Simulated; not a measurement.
Start of a relaxation of Sc-slab on MoSe2 (a run towards one local minimum of the spacing) (MoSe2 trigonal-prismatic (1H); facing Sc atop Se, held by symmetry; layers strained to one cell):

```
CELL_PARAMETERS angstrom
      3.28228     0.00000     0.00000
     -1.64114     2.84254     0.00000
      0.00000     0.00000    31.89000
ATOMIC_POSITIONS crystal
  Se 0.66667 0.33333 0.28222
  Mo 0.33333 0.66667 0.33459
  Se 0.66667 0.33333 0.38696
  Sc 0.66667 0.33333 0.47789
  Sc 0.00000 0.00000 0.55786
  Sc 0.66667 0.33333 0.63782
  Sc 0.00000 0.00000 0.71778
```

Level of theory: PBE+D3(BJ) (plane waves to 420 eV, PAW). Spin–orbit coupling is left out; the runs are not spin-polarised. Its k-point mesh 15×15×1, Fermi–Dirac width 0.05 eV. A dipole correction is on.

Held fixed: the whole cell; x and y of atoms 6, 7 are held; free forces relaxed under 0.012 eV/Å.

### Question
What does it relax into, and how much energy is released?

### Answer
The energy falls by 0.045 eV, and the end has space group P3m1, which the start had and the run cannot lower; the largest move of an atom within the cell is 0.131 Å (Sc7).

```
CELL_PARAMETERS angstrom
      3.28228     0.00000     0.00000
     -1.64114     2.84254     0.00000
      0.00000     0.00000    31.89000
ATOMIC_POSITIONS crystal
  Se 0.66667 0.33333 0.28507
  Mo 0.33333 0.66667 0.33753
  Se 0.66667 0.33333 0.39099
  Sc 0.66667 0.33333 0.47679
  Sc 0.00000 0.00000 0.55550
  Sc 0.66667 0.33333 0.63555
  Sc 0.00000 0.00000 0.71368
```
